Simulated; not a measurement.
Consider SiC in the zinc blende structure (space group F-43m, No. 216; a = 4.380 Å). Axes: x, y, z lie along the cube axes.

Level of theory: Kohn–Sham DFT with the PBE functional, run with PAW and 420 eV plane waves, no spin-orbit coupling.

For the base:

The smallest direct gap is 4.53 eV, the electron mass comes out as 0.68 mₑ along k, 0.23 mₑ across (at X) and the band gap comes out as 1.37 eV. The shortest interatomic distance is 189.6 pm.

It is then changed as follows: the cell is stretched by 1.50 % along z with no lateral relaxation, atoms relaxed at fixed cell.

Predict the new smallest direct gap, electron mass, band gap and shortest interatomic distance.

The smallest direct gap drops by 0.03 eV to 4.50 eV; the electron mass changes from 0.68 mₑ along k, 0.23 mₑ across (at X) to 0.67 mₑ along k, 0.23 mₑ across (at X); the band gap shrinks by 0.06 eV, from 1.37 eV to 1.31 eV; the shortest interatomic distance goes up by 1.0 pm (189.6 pm → 190.6 pm).

The cells carry an imposed strain or load. Masses are band curvatures over ±0.01 Å⁻¹ around the edge. Along k means along the line from Γ to the band edge. Stability against distortions was not tested.
